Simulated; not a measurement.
The parent structure is KF in the rock salt structure (space group Fm-3m, No. 225; a = 5.4207 Å). Axes: x, y, z lie along the cube axes.

Method: Kohn–Sham DFT with the PBE functional, run with PAW and 420 eV plane waves, no spin-orbit coupling.

The change: uniaxial strain ε_zz = +2.00 %, all other strain components held at zero; the atoms relax in the strained cell.

Task: Predict the new energy relative to the base and stress.

Result: The energy rises by 1.3 meV/atom; the stress (xx, yy, zz, yz, xz, xy; compression positive) is (-0.27, -0.27, -1.02, 0.00, 0.00, 0.00) GPa.

Stability against distortions was not tested.
